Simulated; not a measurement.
## Ag5Pb2O6: response to strain

The reference is Ag₅Pb₂O₆ (space group P-31m, No. 162; a = 5.9148 Å, c = 6.4264 Å). Axes: x lies along a and z along c of the hexagonal cell.

Strains are applied to the cell and any free atomic positions relax; under biaxial strain the out-of-plane vector relaxes too.

The values are results of PBEsol (PAW, spin-orbit coupling left out), not measurements.

Notes on the quantities. energy relative to the base: free energy F; pressure: mean of the normal stresses, compression positive.

| case | energy relative to the base | pressure | volume per atom |
|---|---|---|---|
| base | 0 meV/atom | 0.0 GPa | 14.98 Å³ |
| biaxial strain −1.39 %, plane normal [001], relaxed out of plane | – | 1.4 GPa | 14.74 Å³ |
| isotropic strain −4.78 % | +132 meV/atom | 24.0 GPa | 12.93 Å³ |
| tensor shear ε_xz = −3.16 % | +1.7 meV/atom | 0.0 GPa | 14.96 Å³ |
| tensor shear ε_yz = −0.63 % | +0.1 meV/atom | 0.0 GPa | 14.98 Å³ |

Without a gap, meshes like the base's 8×8×6 leave anisotropic stresses uncertain by several tenths of a GPa, and small strain energies with them. Whether these cells are dynamically stable was not tested. No Hubbard U is applied, and correlation can decide whether such a compound is a metal. All final runs are without spin polarisation. An odd electron count without spin: Ag5Pb2O6.
